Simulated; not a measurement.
Start of a relaxation of (SrTiO3)1/(NaTaO3)5 cubic perovskite (001) superlattice on NaTaO3 (NaTaO3 held in this type, which need not be the stable form; untilted, as the cell's symmetry holds it, where a distortion can lie lower):

```xyz
30
Lattice="3.9770 0.0000 0.0000 0.0000 3.9770 0.0000 0.0000 0.0000 23.7943" Properties=species:S:1:pos:R:3 pbc="T T T"
Sr     0.0000     0.0000     0.0000
O      1.9885     1.9885     0.0000
Ti     1.9885     1.9885     1.9546
O      1.9885     0.0000     1.9546
O      0.0000     1.9885     1.9546
Na     0.0000     0.0000     3.9261
O      1.9885     1.9885     3.9261
Ta     1.9885     1.9885     5.9146
O      1.9885     0.0000     5.9146
O      0.0000     1.9885     5.9146
Na     0.0000     0.0000     7.9031
O      1.9885     1.9885     7.9031
Ta     1.9885     1.9885     9.8917
O      1.9885     0.0000     9.8917
O      0.0000     1.9885     9.8917
Na     0.0000     0.0000    11.8802
O      1.9885     1.9885    11.8802
Ta     1.9885     1.9885    13.8687
O      1.9885     0.0000    13.8687
O      0.0000     1.9885    13.8687
Na     0.0000     0.0000    15.8572
O      1.9885     1.9885    15.8572
Ta     1.9885     1.9885    17.8457
O      1.9885     0.0000    17.8457
O      0.0000     1.9885    17.8457
Na     0.0000     0.0000    19.8343
O      1.9885     1.9885    19.8343
Ta     1.9885     1.9885    21.8228
O      1.9885     0.0000    21.8228
O      0.0000     1.9885    21.8228
```

Calculation: PBE (plane waves to 420 eV, PAW). Spin–orbit coupling is left out; the runs are not spin-polarised. Its k-point mesh 9×9×2, Fermi–Dirac width 0.05 eV.

Held fixed: cell quantities a, b, angles; free forces relaxed under 0.02 eV/Å.

Task: What does it relax into, and how much energy is released?

Result: The energy falls by 0.736 eV, and the end has space group P4mm, which the start had and the run cannot lower.

```xyz
30
Lattice="3.9770 0.0000 0.0000 0.0000 3.9770 0.0000 0.0000 0.0000 23.9205" Properties=species:S:1:pos:R:3 pbc="T T T"
Sr     0.0000     0.0000     0.1856
O      1.9885     1.9885     0.0121
Ti     1.9885     1.9885     2.0294
O      1.9885     0.0000     1.9492
O      0.0000     1.9885     1.9492
Na     0.0000     0.0000     3.7535
O      1.9885     1.9885     3.9812
Ta     1.9885     1.9885     5.8985
O      1.9885     0.0000     6.0128
O      0.0000     1.9885     6.0128
Na     0.0000     0.0000     7.7905
O      1.9885     1.9885     7.9817
Ta     1.9885     1.9885     9.8953
O      1.9885     0.0000    10.0094
O      0.0000     1.9885    10.0094
Na     0.0000     0.0000    11.7929
O      1.9885     1.9885    11.9800
Ta     1.9885     1.9885    13.8935
O      1.9885     0.0000    14.0071
O      0.0000     1.9885    14.0071
Na     0.0000     0.0000    15.7855
O      1.9885     1.9885    15.9778
Ta     1.9885     1.9885    17.8929
O      1.9885     0.0000    18.0037
O      0.0000     1.9885    18.0037
Na     0.0000     0.0000    19.7456
O      1.9885     1.9885    19.9747
Ta     1.9885     1.9885    21.9038
O      1.9885     0.0000    22.0107
O      0.0000     1.9885    22.0107
```
